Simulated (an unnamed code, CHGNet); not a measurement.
## Lattice parameter a of 1T (CdI2-type) CaI2 at several levels of theory

No measured value is used here.

```tsv
level (code)	value (Å)
CHGNet-r²SCAN (CHGNet)	4.612
LDA (unnamed code)	4.350
PBE (unnamed code)	…
PBE-D3(BJ) (unnamed code)	4.434
r²SCAN+rVV10 (unnamed code)	4.467
```

Task: Some entries are withheld; supply them.

Result: 
- PBE (unnamed code), value (Å): 4.543

LDA, PBE: the cell comes from a level without a dispersion term, which matters for the spacing of layers, chains or molecules. The unnamed code's density-functional and Hartree–Fock values are scalar-relativistic unless marked +SOC, with PAW data made under PBE.

Machine-learned potentials (CHGNet-r²SCAN) are trained on DFT data, which may include these solids.
